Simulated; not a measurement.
A periodic model of liquid or glassy (it is in mid-quench) Ta27N45: The frame is taken from the quench, at a set temperature of 1440 K (mean kinetic temperature of the ramp that ends there 1807 K), run with the CHGNet potential and a short-range wall. N atoms were pushed apart under 1.9 Å during the dynamics, to hinder bonds among them. The volume is set by the preparation, not predicted. It is a model cell: composition and starting density were chosen by hand, and all elements were melted together. Levels lie close to the Fermi energy in this frame, and no moments were tried. The stretch lasted under a few ps.

```
Ta3N5
1.0
   10.10797     0.00000     0.00000
    0.00000    10.10797     0.00000
    0.00000     0.00000    10.10797
Ta N
27 45
Cartesian
  4.91652   5.75566   7.53654
  4.29524   4.84246   2.03482
  9.42022   8.88622   6.23171
  2.57740   9.09107   5.79069
  9.63885   1.07409   8.48745
  2.40528   7.49599   8.90004
  6.19134   7.39564   9.96688
  3.90861   1.77871   4.79510
  1.72755   6.46906   2.37242
  8.57983   1.68518   1.37633
  6.60847   2.50408   8.83389
  0.95103   3.67708   2.55128
  7.98735   5.93357   7.33181
  5.34258   0.12867   0.58484
  0.08292   4.77190   9.28038
  1.57880   3.67401   6.34766
  9.52241   5.18734   4.90732
  6.62529   0.59636   3.94386
  5.74399   4.30787   4.47534
  8.35286   2.52144   5.61715
  7.50409   5.20662   1.28734
  2.67226   6.29304   5.64934
  9.00144   8.16053  10.00423
  0.21474   0.72573   4.12019
  1.65616   0.04682   1.03433
  3.22033   1.17706   8.05689
  3.90368   8.92793   2.81819
  4.78090   9.99045   4.29117
  9.78605   4.67382   7.29817
  0.93450   6.42586   0.00146
  6.03490   2.16626   4.78846
  7.26133   3.09355   0.49260
  8.46016   5.62391   9.13686
  0.05977   0.42108   6.77589
  7.84154   7.27821   1.21563
  7.01631   9.13983   9.71239
  3.57387   0.79231   1.47841
  4.30347   7.48229   8.54334
  8.09312   0.27308   5.46704
  9.16765   8.18509   8.10658
  9.56111   3.70701   0.98004
  8.73741   6.77735   5.57525
  3.85658  10.06226   6.85694
  1.64660   8.55701   2.07029
  2.29600   4.49334   1.52040
  9.52203  10.04759   0.38598
  1.24620   1.86660   8.75338
  8.14556   2.40083   7.74060
  7.55814   0.72653   9.38392
  5.62449   5.62112   0.63076
  4.68198   8.53328   1.21949
 10.08947   5.85811   2.95747
  6.70205   0.78879   1.92828
  0.76072   1.76605   2.23804
  3.45214   2.66749   6.48288
  0.64916   8.93305   4.79790
  6.61861   4.99673   2.99901
  2.32770   9.38930   9.52727
  1.59593   7.88211   7.06062
  4.56539   5.64241   5.45694
 10.08007   3.18421   5.36267
  6.33661   4.51213   7.87044
  2.20544   0.91431   4.48467
  7.60948   4.52441   5.39601
  4.77993   1.22733   9.23106
  8.74047   1.90474   3.49335
  3.87433   6.40825   2.92562
  6.43700   6.94986   8.17934
  4.27547   3.31202   3.49068
  1.69898   4.87192   4.57244
  3.17198   7.75869   4.58084
  2.65968   5.24493   7.38360
```

These are PBE, scalar-relativistic without spin-orbit coupling (plane waves to 420 eV, PAW) values and carry that method's errors. Sampling: the zone centre alone; Fermi-Dirac width 0.1 eV; no spin polarisation. One k-point is coarse where levels lie close to the Fermi energy, as here: forces can move by some tenths of an eV/Å on a denser mesh.

Problem. What static pressure (without the ions' kinetic part) does the frame have on this sampling and cutoff?

Solution. -54.2 kbar

Problem. List the forces that the calculation returns.

Solution. 
```csv
atom,Fx,Fy,Fz
Ta1,-1.16,-0.51,-0.39
Ta2,0.14,-0.13,-0.89
Ta3,-1.93,-1.65,-0.97
Ta4,-3.86,2.40,-0.66
Ta5,-0.83,-0.72,-0.47
Ta6,-1.06,1.77,-1.66
Ta7,-3.21,1.71,1.73
Ta8,0.90,0.20,-0.59
Ta9,-0.03,1.44,-1.42
Ta10,-0.22,0.72,0.45
Ta11,-1.16,1.29,2.00
Ta12,-2.43,-0.39,-0.75
Ta13,-1.16,-0.73,-0.57
Ta14,1.43,2.69,1.43
Ta15,-1.55,0.53,0.73
Ta16,1.90,1.10,2.21
Ta17,0.02,2.08,-1.22
Ta18,0.85,0.13,0.67
Ta19,0.02,-0.64,2.61
Ta20,-3.13,-1.59,1.11
Ta21,0.46,-0.60,-0.26
Ta22,-0.24,-3.58,0.52
Ta23,1.50,1.35,-0.37
Ta24,1.95,-0.36,1.26
Ta25,1.00,1.31,0.69
Ta26,-0.84,1.55,1.34
Ta27,-3.85,-0.05,1.48
N28,1.23,-0.14,-1.49
N29,2.34,0.77,-0.59
N30,0.92,0.89,-0.08
N31,1.69,1.34,0.97
N32,-0.81,0.42,-0.96
N33,1.71,-0.70,4.56
N34,1.20,1.93,0.88
N35,-0.84,-2.76,-0.78
N36,1.22,3.73,-0.34
N37,-0.76,-2.58,1.30
N38,-1.98,-1.32,1.59
N39,0.06,-1.15,-1.81
N40,-0.60,-0.51,0.02
N41,0.63,0.63,0.17
N42,0.97,1.47,0.96
N43,0.30,-0.44,-0.47
N44,1.32,-1.26,0.87
N45,1.66,1.04,0.44
N46,1.72,0.69,0.63
N47,0.93,1.16,-0.11
N48,2.52,-0.37,-2.34
N49,-1.40,-1.85,0.35
N50,-0.18,-1.65,0.21
N51,2.72,-3.07,-1.83
N52,-0.19,-1.40,0.79
N53,0.62,-0.01,0.96
N54,0.28,-2.00,-0.16
N55,-1.82,-0.25,1.21
N56,-0.94,1.27,-1.20
N57,-0.13,0.12,-1.66
N58,-0.09,-0.87,-1.92
N59,1.97,-0.50,-0.59
N60,1.30,-0.09,1.85
N61,1.05,-1.63,-1.04
N62,-0.80,-2.34,-0.13
N63,-1.21,-0.26,0.20
N64,1.47,-2.27,0.28
N65,0.47,2.46,-2.41
N66,-1.98,-0.42,-0.80
N67,-1.43,0.04,-2.67
N68,2.15,-0.71,-3.64
N69,-1.12,0.73,-0.18
N70,0.08,-0.24,1.22
N71,0.33,2.69,-0.92
N72,-0.08,0.08,0.66
```
(forces in eV/Å)
